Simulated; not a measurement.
Surface energy of the (111) surface of fcc Pd in its 1x1 cell, outermost plane spacing 2.28 Å in the ideal cut, worked from total energies, which count from the potentials' own zero.

Computed with PBE (plane waves to 420 eV, PAW).

Model: 8-atom slab, 15.9 Å thick at the start, 15x15x1 mesh, Fermi-Dirac 0.1 eV, dipole correction, all atoms relaxed; symmetry of the start imposed; no spin, no spin-orbit, no U.

| quantity | value |
|---|---|
| slab, Pd8 | -55781.7001 eV |
| bulk cell, Pd, on the slab's in-plane mesh | -6972.8559 eV |
| area of one face | 6.735 Å² |

### Question
What surface energy follows, as the mean over the slab's two faces?

### Answer
the slab holds N = 8 bulk cells, so E(slab) − N·E(bulk) = 1.147 eV. Divided by 2A = 13.47 Å² this is 85.2 meV/Å², and with 1 eV/Å² = 16.02 J/m², γ = 1.36 J/m².
